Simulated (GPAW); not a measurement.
A self-consistent single point of Rb2PtCl6 (Fm-3m, 9 atoms in the cell) with GPAW.

Method of the run: PBEsol, LCAO dzp, GPAW PAW datasets PBEsol (made by gpaw-setup) (GPAW).

```xyz
9
Lattice="0.0000 4.9420 4.9420 4.9420 0.0000 4.9420 4.9420 4.9420 0.0000" Properties=species:S:1:pos:R:3 pbc="T T T"
Pt     0.0000     0.0000     0.0000
Rb     2.4710     2.4710     2.4710
Rb     7.4130     7.4130     7.4130
Cl     2.3227     4.9420     4.9420
Cl     4.9420     2.3227     4.9420
Cl     7.5613     4.9420     4.9420
Cl     4.9420     7.5613     4.9420
Cl     4.9420     4.9420     2.3227
Cl     4.9420     4.9420     7.5613
```

Reference input (self-consistent single point, DFT PBEsol, LCAO dzp, GPAW PAW datasets PBEsol (made by gpaw-setup)): mode = lcao; h = 0.18 Å; basis = dzp; xc = PBEsol; kpts = 2 2 2; mesh shift (steps) = 0 0 0; occupations.name = methfessel-paxton; occupations.width = 0.05 eV; occupations.order = 0; convergence.density = 1e-05 e/electron; symmetry.symmorphic = false; symmetry.tolerance = 0.0005. This run's input differs from it in these lines:

```diff
@@ -19,3 +19,3 @@
 calc = GPAW(mode='lcao',
-            h=0.18,
+            h=0.232,
             basis='dzp',
```

Output, abridged:

```
     iter     time        total  log10-change:
                         energy   eigst   dens
iter:   1 --:--:--   -29.900884        c
iter:   2 --:--:--   -28.917561        c -1.34
iter:   3 --:--:--   -27.400474        c -1.37
iter:   4 --:--:--   -26.997208        c -1.47
iter:   5 --:--:--   -26.906767        c -1.93
iter:   6 --:--:--   -26.882713        c -2.10
iter:   7 --:--:--   -26.873240c       c -2.58
iter:   8 --:--:--   -26.871575c       c -2.74
iter:   9 --:--:--   -26.871509c       c -3.33
iter:  10 --:--:--   -26.871494c       c -3.41
iter:  11 --:--:--   -26.871496c       c -3.49
   [... 3 lines left out ...]
iter:  15 --:--:--   -26.871492c       c -4.63
iter:  16 --:--:--   -26.871492c       c -4.79
iter:  17 --:--:--   -26.871492c       c -4.95
iter:  18 --:--:--   -26.871492c       c -4.96
iter:  19 --:--:--   -26.871492c       c -5.19c
Converged after 19 iterations.

Dipole moment: (-2.225661, -2.225661, -2.225661) |e|*Ang

Energy contributions relative to reference atoms: (reference = -737558.079576)

Kinetic:        +30.397538
Potential:      -31.303460
External:        +0.000000
XC:             -30.716438
Entropy (-ST):   -0.000000
Local:           +4.750868
SIC:             +0.000000
--------------------------
Free energy:    -26.871492
Extrapolated:   -26.871492

Showing only first 2 kpts
 Kpt  Band  Eigenvalues  Occupancy
  0    36      1.43005    2.00000
  0    37      1.43199    2.00000
  0    38      4.32820    0.00000
  0    39      4.32820    0.00000

  1    36      1.59059    2.00000
  1    37      1.59071    2.00000
  1    38      3.35429    0.00000
  1    39      4.32295    0.00000

Fermi level: 2.93694

Gap: 1.764 eV
Transition (v -> c):
   [... lines left out ...]
No difference between direct/indirect transitions
Energy (eV): -26.871492

Forces in eV/Ang:
  0 Pt   -0.00000    0.00000    0.00000
  1 Rb   -0.00000   -0.00000   -0.00000
  2 Rb    0.00000    0.00000   -0.00000
  3 Cl    0.32484   -0.00000   -0.00000
  4 Cl   -0.00000    0.32484    0.00000
  5 Cl   -0.32484    0.00000    0.00000
  6 Cl    0.00000   -0.32484    0.00000
  7 Cl    0.00000    0.00000    0.32484
  8 Cl    0.00000    0.00000   -0.32484
```

The run converged in 19 iterations. Against the reference run the free energy rises by 279 meV/atom, the largest force goes from 0.246 to 0.325 eV/Å and the gap on the mesh moves little (1.760 to 1.764 eV).

The starting cell comes from a database of published, mostly measured structures (it also holds non-ambient and calculated ones), without a prior relaxation at this level. Spin-orbit coupling is off. Values carry the incompleteness of an atom-centred basis.

Cost on one core of a shared machine: roughly 80 s.
